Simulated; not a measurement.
Base system: BaZrO$_{3}$ in the cubic perovskite structure (space group Pm-3m, No. 221; a = 4.181 Å). Axes: x, y, z lie along the cube axes.

Method: PBEsol, PAW, 420 eV (scalar-relativistic without spin-orbit coupling).

Base values:

Pressure: -0.01 GPa
Shortest interatomic distance: 2.090 Å

Perturbation: the cell is stretched by 1.80 % along z with no lateral relaxation; the atoms relax in the strained cell.

Predict the new pressure.

The pressure (mean of the normal stresses, compression positive) falls by 2.71 GPa to -2.72 GPa.

Predict the new energy relative to the base.

The energy rises by 4.5 meV/atom.

Predict the new shortest interatomic distance.

The shortest interatomic distance remains 2.090 Å.

No phonon test of stability was made.
